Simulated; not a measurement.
**Effect of isotropic strain −3.89 % on Nb3Al**

The reference is Nb3Al in the A15 (Cr3Si type) structure (space group Pm-3n, No. 223; a = 5.143 Å; the known superconducting phase, with the cell relaxed at this level).

It is then changed as follows: the cell is scaled by 0.9611 in all directions, atoms relaxed at fixed cell.

Method: PBEsol (PAW; 420 eV plane waves; without spin-orbit coupling). Settings: 9×9×9 k-points, 0.05 eV Fermi–Dirac smearing.

| quantity | base | changed | shift |
|---|---|---|---|
| volume per atom | 17.01 Å³ | 15.10 Å³ | -1.91 Å³ |
| space group | Pm-3n (No. 223) | Pm-3n (No. 223) | – |
| shortest interatomic distance | 2.572 Å | 2.472 Å | -0.100 Å |
| energy relative to the base (free energy F) | 0 meV/atom | +139 meV/atom | +139 meV/atom |
| pressure | 0.0 GPa | 25.7 GPa | +25.7 GPa |
| band gap | zero | zero | – |

Final structure:

```
CELL_PARAMETERS angstrom
      4.94340     0.00000     0.00000
      0.00000     4.94340     0.00000
      0.00000     0.00000     4.94340
ATOMIC_POSITIONS crystal
  Al 0.00000 0.00000 0.00000
  Al 0.50000 0.50000 0.50000
  Nb 0.25000 0.00000 0.50000
  Nb 0.75000 0.00000 0.50000
  Nb 0.50000 0.75000 0.00000
  Nb 0.50000 0.25000 0.00000
  Nb 0.00000 0.50000 0.75000
  Nb 0.00000 0.50000 0.25000
```

Stability against distortions was not tested. All final runs are without spin polarisation. This suits Nb3Al, a superconductor without magnetic order.
